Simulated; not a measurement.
Base system: AlN in the wurtzite structure (space group P6_3mc, No. 186; a = 3.114 Å, c = 4.983 Å). Axes: x lies along a and z along c of the hexagonal cell.

Calculations: PBEsol, scalar-relativistic without spin-orbit coupling.

The change: the cell is stretched by 1.80 % along x with no lateral relaxation; the atoms relax in the strained cell.

Task: Predict the stress tensor and what it implies for the stiffness.

Result: Stress of the strained cell less that of the base (GPa, compression positive):
```
  -6.53    0.00    0.00
   0.00   -2.38    0.00
   0.00    0.00   -1.86
```

Then −Δσ_ii/ε with ε = 0.0180 gives secant stiffness values (nonlinear terms included at this strain): C11 ≈ 363 GPa, C12 ≈ 132 GPa and C13 ≈ 103 GPa.

No phonon test of stability was made.
